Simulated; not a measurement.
The structure below was relaxed with PBE, no spin-orbit coupling.

```
CELL_PARAMETERS angstrom
      5.29127    -1.59561     0.00000
      5.29127     1.59561     0.00000
     -0.96597     0.00000     5.43857
ATOMIC_POSITIONS crystal
  N  0.69095 0.69095 0.57188
  N  0.18826 0.18826 0.05454
  N  0.93865 0.93865 0.31312
  N  0.43222 0.43222 0.81059
  Ga 0.99907 0.99907 0.99772
  Ga 0.50124 0.50124 0.50258
  Al 0.24977 0.24977 0.74942
  Ga 0.74984 0.74984 0.25014
```

Find the space group and the Wyckoff positions.

Space group Cm (No. 8); a = 10.583 Å, b = 3.191 Å, c = 5.524 Å, α = 90.00°, β = 100.07°, γ = 90.00°

```csv
atom,site,symmetry,x,y,z
N,2a,m,0.1909,0.5000,0.5719
N,2a,m,0.1883,0.0000,0.0545
N,2a,m,0.4386,0.5000,0.3131
N,2a,m,0.4322,0.0000,0.8106
Ga,2a,m,0.4991,0.5000,0.9977
Ga,2a,m,0.0012,0.5000,0.5026
Al,2a,m,0.2498,0.0000,0.7494
Ga,2a,m,0.2498,0.5000,0.2501
```

Describe the coordination.

The crystal has 16 atoms in its conventional cell. Conventional cell: a = 10.583 Å, b = 3.191 Å, c = 5.524 Å, α = γ = 90.00°, β = 100.07°. N1 has 2 Al at 1.919 Å and 2 Ga at 1.977–1.984 Å (tetrahedral). N2 sees 1 Al at 1.910 Å and 3 Ga at 1.972 Å (tetrahedral). N3 sees 4 Ga at 1.958–1.967 Å (tetrahedral). N4 is surrounded by 1 Al at 1.901 Å and 3 Ga at 1.964 Å (tetrahedral). Ga1 has 4 N at 1.958–1.972 Å (tetrahedral). Ga2 is surrounded by 4 N at 1.959–1.977 Å (tetrahedral). Al is surrounded by 4 N at 1.901–1.919 Å (tetrahedral). Ga3 has 4 N at 1.967–1.984 Å (tetrahedral). (Neighbours: up to the widest gap in distance over summed covalent radii, below 1.35, at either atom; cation-cation and far metal-metal contacts left out.)

Each cell is one ordered arrangement of few atoms, which overstates ordering effects compared with a random alloy. Whether these cells are dynamically stable was not tested. The cell was made from GaN by this change: x(Al) = 0.25, 8 atoms, Cm.
